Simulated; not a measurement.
LaAs: pressure series

Base system: LaAs in the rock salt structure (space group Fm-3m, No. 225; a = 6.194 Å; a model cell).

Cell and atoms are relaxed at each pressure.

Computed with PBE/PAW, without spin-orbit coupling.

```tsv
pressure (GPa)	volume per atom (Å³/atom)
-2	30.711
-1	30.193
0	29.709
1.8	28.939
4.2	28.049
9	?
30	22.696
45	20.991
60	19.687
```

Problem. Fit the third-order Birch–Murnaghan form P(V) = (3B₀/2)[(V₀/V)^(7/3) − (V₀/V)^(5/3)]·[1 + (3/4)(B₀′ − 4)((V₀/V)^(2/3) − 1)] (squares taken in P) to the rows shown and predict the withheld row.

Solution. Least squares on the printed values gives V₀ = 29.711 Å³/atom, B₀ = 66.7 GPa, B₀′ = 3.8; this predicts 26.631 Å³/atom, and the run gives 26.601 Å³/atom, 0.030 lower.

Load acts through the strain it causes; cell and atoms are relaxed under it. No phonon test of stability was made. Competing high-pressure phases were not computed. All final runs are without spin polarisation.
